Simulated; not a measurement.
Here is the system:

```
CELL_PARAMETERS angstrom
      5.69242     0.00000     0.00000
      2.84621     4.92978     0.00000
      2.84621    -1.64326     2.28261
ATOMIC_POSITIONS crystal
  K  0.00000 0.00000 0.00000
  Ta 0.00000 0.50000 0.50000
  O  0.50000 0.00000 0.00000
  O  0.00000 0.50000 0.00000
  O  0.50000 0.50000 0.00000
```

No spin polarisation.

Level of theory: PBEsol, no SOC. Settings: 8×8×8 k-points, 0.05 eV Fermi–Dirac smearing.

Predict the hole mass.

2.3 mₑ out of plane, 1.2 mₑ in plane (at R).

Estimate the band gap.

2.06 eV.

What is the computed smallest direct gap?

2.64 eV.

What space group does the calculation give?

R-3m (No. 166).

Spin-orbit coupling, missing from the scalar runs, can matter with Ta. The cells carry an imposed strain or load. Masses are band curvatures over ±0.01 Å⁻¹ around the edge. No phonon test of stability was made. The cell was made from KTaO3 in the cubic perovskite structure (space group Pm-3m, No. 221) by this change: biaxial strain +1.00 %, plane normal [111], relaxed out of plane.
